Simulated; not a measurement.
Consider a (001) superlattice of 4 unit cells of SrTiO3 and 4 of SrZrO3 (both in the cubic perovskite type), in-plane lattice that of SrTiO3; the cell holds Sr8O24Ti4Zr4 (SrZrO3 held in this type, which need not be the stable form; untilted and non-polar, as the cell's symmetry holds it, where a distortion can lie lower). Offsets are the edge of SrZrO3 less that of SrTiO3.

Methods: PBE (plane waves to 420 eV, PAW); HSE06 (plane waves to 420 eV, PAW). Geometries and values that name no level are of the first. Spin–orbit coupling is left out; the runs are not spin-polarised; PBE gaps are too small against experiment. Its k-point mesh 6×6×1, Fermi–Dirac width 0.01 eV. HSE06 ran on meshes of its own (4×4×1, 5×5×5); its edges and gaps are taken over the mesh and over extra points off it, mostly where PBE has its edges.

Task: Predict its period, gap and band alignment.

Result: period: 32.97 Å
in-plane lattice vector: 3.936 Å
strain of bulk SrZrO3 held on this lattice, in plane and along the normal: -5.65 %, then +3.19 %
PBE gap of the superlattice over the mesh and listed points off it: 1.86 eV
HSE06 gap of the superlattice over the mesh and listed points off it: 3.30 eV
valence offset, SrZrO3 less SrTiO3 (PBE): -0.09 eV
valence offset, SrZrO3 less SrTiO3 (HSE06 edges on the PBE line-up): -0.13 eV
conduction offset, SrZrO3 less SrTiO3 (HSE06 edges on the PBE line-up): +1.42 eV
alignment (HSE06 edges on the PBE line-up): type I (straddling)
valence offset with the HSE06 line-up: -0.09 eV
conduction offset with the HSE06 line-up: +1.46 eV
